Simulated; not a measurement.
Start from TiSi2 (space group Fddd, No. 70; a = 4.8062 Å, b = 8.2647 Å, c = 8.5654 Å). Axes: x, y, z lie along a, b, c of the conventional cell.

Calculations: PBE, scalar-relativistic without spin-orbit coupling.

Before the change:

```
Property                         Value
-----------------------------  -------
Pressure                       0.0 GPa
Shortest interatomic distance  2.535 Å
Band gap                          zero
```

Perturbation: uniaxial strain ε_yy = −1.61 %, all other strain components held at zero, atoms relaxed at fixed cell.

### Question
How does this affect the pressure, energy relative to the base, shortest interatomic distance and band gap?

### Answer
The pressure (mean of the normal stresses, compression positive) goes from zero to 2.1 GPa; the energy rises by 3.9 meV/atom; the shortest interatomic distance decreases by 0.0025 Å, from 2.535 Å to 2.532 Å; the band gap remains zero.

Without a gap, meshes like the base's 13×13×13 leave anisotropic stresses uncertain by several tenths of a GPa, and small strain energies with them. Stability against distortions was not tested. The final runs are not spin-polarised.
